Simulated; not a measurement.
SiC (P6_3mc), PBE with spin-orbit coupling, rigid bands: Condition of this run: uniaxial stress along c of 10 GPa (compression positive) (the target of the relaxation). band gap 2.32 eV, N_c = 1.09e19 cm⁻³ and N_v = 2.77e19 cm⁻³ at 300 K, conductivity masses along z (a = (3.08, 0.00, 0.00) Å; b = (-1.54, 2.67, 0.00) Å; c = (0.00, 0.00, 4.96) Å) of 0.262 mₑ (electrons) and 0.345 mₑ (holes). Take k_BT = 0.02585 eV.

**Question.** Find the intrinsic carrier density and the intrinsic Fermi level.

**Answer.** n_i = √(N_c N_v) exp(−E_g/2k_BT) = 1.74e19 × exp(−44.87) = 5.7e-1 cm⁻³. The level lies (k_BT/2) ln(N_v/N_c) = 12 meV from mid-gap (positive towards the conduction band). Each 0.1 eV added to the gap lowers n_i by a factor of 6.9.

**Question.** A film of it is 3 nm thick, with its normal along the direction named. Estimate the confinement energies in an infinite well.

**Answer.** ħ²π²/(2m t²) = 0.376 eV·nm²/(m/mₑ × t²) gives 159 meV for electrons and 121 meV for holes, so the gap would widen to about 2.60 eV. Finite barriers and nonparabolic bands lower this, and with several valleys or bands the heaviest mass along the normal sets the lowest level, not this average.

**Question.** What built-in voltage has an abrupt junction with N_A = 1e17 and N_D = 1e17 cm⁻³, all dopants ionised?

**Answer.** V_bi = E_g/e − (k_BT/e) ln(N_c N_v/(N_A N_D)) = 2.32 − 0.02585 × 10.32 = 2.05 V. It follows the computed gap one for one.

Rigid, parabolic bands with the computed gap; masses take one relaxation time for all states. Geometry: cell and atoms relaxed with PBEsol.
